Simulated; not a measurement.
Worked calculations on one periodic cell of amorphous Ga$_{28}$O$_{42}$: Ga28O42, 70 atoms, volume 880.1 Å³, made by a melt-quench on the CHGNet potential and relaxed with DFT. O atoms were pushed apart under 1.9 Å during the dynamics, to hinder bonds among them. It is a model cell: composition and starting density were chosen by hand, and all elements were melted together. Computed with PBE, scalar-relativistic without spin-orbit coupling (plane waves to 420 eV, PAW). Sampling: a 2×2×2 Γ-centred mesh; Fermi-Dirac width 0.02 eV; no spin polarisation. Its volume was relaxed, its shape was held as a cube, and it stands at a mean pressure of 0.1 GPa with stress components up to 1.6 GPa; the relaxation ran on the zone centre alone. Its density went from a set 4.73 to 4.95 g/cm³. The cell is small and was quenched far faster than a real film, so it is one sample of the glass.

Q: Count formal charges (Ga +3, O -2). What does the count lead one to expect at the Fermi level, and what does the calculation give?

A: 28 × (+3) + 42 × (-2) = 0. The charges balance, so the anion-derived valence states can be full and a gap can open. On this mesh the highest filled and lowest empty level lie 1.20 eV apart; localised defect or tail levels set that (at the zone centre the more localised edge state sits most on one O atom with neighbours Ga 1.79 Å, Ga 1.85 Å), and the nearest spread-out levels lie 2.1 eV apart.

The cell was scaled and its atoms relaxed again at each volume (the zone centre alone): 853.7 Å³, 2.54 GPa; 880.1 Å³, 0.00 GPa; 906.5 Å³, -2.26 GPa.

Q: Estimate the bulk modulus over this range from B = −dP/d ln V.

A: Between the ends: −(-2.26 − 2.54) / ln(906.5/853.7) = 80 GPa, a mean over the range at 0 K with the atoms relaxed.
